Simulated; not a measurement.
Consider the following.

```
KNbO3
1.0
    4.01024     0.00000     0.00000
    0.00000     4.01024     0.00000
    0.00000     0.00000     4.01024
K Nb O
1 1 3
Direct
  0.00000   0.00000   0.00000
  0.50000   0.50000   0.50000
  0.00000   0.50000   0.50000
  0.50000   0.50000   0.00000
  0.50000   0.00000   0.50000
```

No spin polarisation.

Level of theory: DFT with r2SCAN, PAW potentials and a 500 eV plane-wave cutoff, no spin-orbit coupling. k-mesh 8×8×8 (Γ-centred); smearing 0.05 eV (Fermi–Dirac).

**Question.** Estimate the gap character.

**Answer.** Indirect, R → Γ.

**Question.** What width of the top valence band does the calculation give?

**Answer.** 1.09 eV.

**Question.** What band gap does the calculation give?

**Answer.** 1.92 eV.

Load acts through the strain it causes; cell and atoms are relaxed under it. Stability against distortions was not tested. The cell was made from KNbO$_{3}$ in the cubic perovskite structure (space group Pm-3m, No. 221) by this change: pressure −2 GPa. Many cubic perovskites are stable only at high temperature; tilts and polar distortions were not tested. This is not the structure that KNbO3 has at room temperature and ambient pressure.
